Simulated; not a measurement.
YN: response to strain

Take YN in the rock salt structure (space group Fm-3m, No. 225) as the base.

```
YN
1.0
    0.00000     2.44784     2.44784
    2.44784     0.00000     2.44784
    2.44784     2.44784     0.00000
Y N
1 1
Direct
  0.00000   0.00000   0.00000
  0.50000   0.50000   0.50000
```

Cartesian axes are those of the cell as printed.

Strains are applied to the cell and any free atomic positions relax.

Level of theory: r2SCAN, scalar-relativistic without spin-orbit coupling.

Notes on the quantities. energy relative to the base: free energy F.

| change | band gap | smallest direct gap | volume per atom | energy relative to the base |
|---|---|---|---|---|
| base | 0.58 eV | 0.98 eV | 14.67 Å³ | 0 meV/atom |
| tensor shear ε_xy = +2.00 % | 0.47 eV | 0.85 eV | 14.66 Å³ | +9.6 meV/atom |
| tensor shear ε_xy = +1.71 % | 0.49 eV | 0.87 eV | 14.66 Å³ | +7.0 meV/atom |
| tensor shear ε_xy = +0.29 % | 0.57 eV | 0.97 eV | 14.67 Å³ | +0.2 meV/atom |
| tensor shear ε_xy = +0.86 % | 0.54 eV | 0.93 eV | 14.67 Å³ | +1.8 meV/atom |
| tensor shear ε_xy = +1.43 % | 0.51 eV | 0.89 eV | 14.66 Å³ | +4.9 meV/atom |
| tensor shear ε_xy = +0.57 % | 0.55 eV | 0.95 eV | 14.67 Å³ | ? |
| tensor shear ε_xy = +1.14 % | 0.52 eV | ? | 14.67 Å³ | +3.1 meV/atom |

### Question
What belongs in the blanks?

### Answer

- tensor shear ε_xy = +0.57 %, energy relative to the base: +0.8 meV/atom
- tensor shear ε_xy = +1.14 %, smallest direct gap: 0.91 eV

Stability against distortions was not tested.
